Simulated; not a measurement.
Consider this model of amorphous Si24O47F2.

```
F2O47Si24
1.0
   10.51287     0.00000     0.00000
    0.00000    10.51287     0.00000
    0.00000     0.00000    10.51287
Si O F
24 47 2
Direct
  0.03964   0.61279   0.66669
  0.55481   0.12834   0.19144
  0.85290   0.44971   0.11690
  0.02682   0.03429   0.23971
  0.60544   0.11924   0.46490
  0.87143   0.83797   0.56458
  0.84265   0.28545   0.87451
  0.48788   0.39060   0.51751
  0.71275   0.52984   0.77428
  0.09104   0.50193   0.25167
  0.20648   0.46250   0.51788
  0.58278   0.42789   0.24549
  0.94080   0.65149   0.91017
  0.89715   0.12120   0.48691
  0.88385   0.87986   0.05528
  0.01840   0.33815   0.66039
  0.60091   0.91663   0.67243
  0.38331   0.77375   0.79360
  0.33267   0.42939   0.08351
  0.95668   0.77221   0.29958
  0.28323   0.89367   0.95537
  0.28204   0.12966   0.12181
  0.44269   0.50126   0.80536
  0.68509   0.04001   0.92820
  0.17091   0.35745   0.62979
  0.71682   0.48472   0.18569
  0.20408   0.50064   0.14145
  0.97330   0.23134   0.56082
  0.96555   0.41637   0.21704
  0.45395   0.47855   0.17079
  0.57957   0.45204   0.40156
  0.36890   0.44383   0.93071
  0.73500   0.84556   0.63860
  0.78897   0.14129   0.87246
  0.48886   0.81143   0.68870
  0.42188   0.81724   0.94321
  0.05325   0.89504   0.30444
  0.06145   0.60634   0.82224
  0.75246   0.91340   0.98386
  0.61555   0.06300   0.31883
  0.81193   0.63519   0.82495
  0.13363   0.43659   0.38477
  0.48013   0.41455   0.67658
  0.83923   0.32755   0.02292
  0.95730   0.48143   0.63295
  0.92494   0.98347   0.55334
  0.58148   0.55314   0.85297
  0.85848   0.79151   0.18020
  0.97094   0.74864   0.64201
  0.58359   0.27754   0.21220
  0.29959   0.27842   0.09066
  0.24859   0.85943   0.80415
  0.75191   0.38121   0.79221
  0.91454   0.56662   0.03570
  0.60256   0.99996   0.80381
  0.35564   0.62414   0.76763
  0.55693   0.00375   0.55385
  0.40638   0.08550   0.20165
  0.96569   0.79818   0.95158
  0.50807   0.23753   0.49536
  0.04540   0.64743   0.28239
  0.15770   0.10961   0.21060
  0.16742   0.60228   0.57782
  0.60336   0.09575   0.04768
  0.98352   0.29270   0.80610
  0.93918   0.11753   0.33722
  0.27661   0.04390   0.99056
  0.95488   0.01049   0.10245
  0.74885   0.16221   0.50286
  0.35259   0.44999   0.47572
  0.86339   0.77175   0.42396
  0.20101   0.82242   0.06100
  0.69312   0.55695   0.62630
```

Methods: PBE, scalar-relativistic without spin-orbit coupling; r2SCAN, scalar-relativistic without spin-orbit coupling. Neutral PBE cell, which sets geometry, pressure and energy: sampling: a 2×2×2 Γ-centred mesh; Fermi-Dirac width 0.02 eV; no spin polarisation.

A CHGNet melt-quench gave the starting glass, which DFT then relaxed. O and F atoms were pushed apart under 1.9 Å during the dynamics, to hinder bonds among them. The hot cell started wider than the set density and was brought back towards it in steps. It is the lowest in DFT energy of 2 quenches. It is a model cell: composition and starting density were chosen by hand, and all elements were melted together. No dispersion term was used. Its density started from a set value of 2.19 and ended at 2.09 g/cm³. The quench (nominally 88 K/ps over its main leg) was far faster than any real one, so the model tends to hold more defects than a real film. One small periodic cell is one sample of the glass; other quenches scatter about these values. The volume was free in the relaxation, at fixed shape.

Task: Give the pressure, the energy against reference phases and the spacing of the highest filled and lowest empty levels.

Result: 
Pressure on a 2×2×2 Γ-centred mesh: 0.02 GPa
Largest force and stress component on that mesh (the relaxation ran on the zone centre alone): 0.02 eV/Å and 2.6 GPa
Energy relative to alpha cristobalite + SiF4 (I-43m) (lowest mix at this level among the phases computed, not always the ambient ones): 0.095 eV/atom
Level gap on a 2×2×2 Γ-centred mesh (PBE): 5.27 eV
Level gap at the zone centre (PBE): 5.28 eV
Level gap at the zone centre (r2SCAN): 6.02 eV
Distance between the nearest levels spread over more than a fifth of the atoms or a third of the atoms of their main element (six at least) (PBE, zone centre): 5.34 eV

Task: At PBE and the zone centre, how localised are the states just below and above the Fermi level (participation number: the atoms over which a state spreads)?

Result: The highest filled state is spread over 14.1 atoms' worth, largest on O30, with weights by element (charge in smoothed Voronoi cells) O 0.97, Si 0.03, F 0.00. The lowest empty state is spread over 46.9 atoms' worth, largest on Si8, with weights by element (charge in smoothed Voronoi cells) O 0.65, Si 0.32, F 0.03.

At PBE the levels at the filled edge of the gap are localised (band-tail or defect states).

Bonds are counted up to Si-Si 2.60 Å, Si-O 1.90 Å, Si-F 2.02 Å, O-O 1.58 Å, O-F 1.48 Å, F-F 1.37 Å. Two cations that share two anions don't count as bonded, nor two that share one unless they lie closer than Si-Si 2.38 Å.
